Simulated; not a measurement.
Here is the system:

```
CELL_PARAMETERS angstrom
      4.55748     0.00000     0.00000
      0.00000     4.55748     0.00000
      2.27874    -2.27874     3.17981
ATOMIC_POSITIONS crystal
  K  0.00000 0.00000 0.00000
  Cl 0.50000 0.50000 0.00000
```

No spin polarisation.

Computed with DFT with PBE, PAW potentials and a 420 eV plane-wave cutoff, no spin-orbit coupling. k-mesh 9×9×9 (Γ-centred); smearing 0.05 eV (Fermi–Dirac).

Q: Estimate the pressure (mean of the normal stresses, compression positive).

A: -0.25 GPa.

Q: What valence-band top at Γ (three highest levels, from the VBM) does the calculation give?

A: 0.00, -0.01, -0.01 eV.

The levels and masses belong to the bands next to the band gap. The cells carry an imposed strain or load. Whether these cells are dynamically stable was not tested. The cell was made from KCl in the rock salt structure (space group Fm-3m, No. 225) by this change: biaxial strain +1.00 %, plane normal [001], relaxed out of plane.
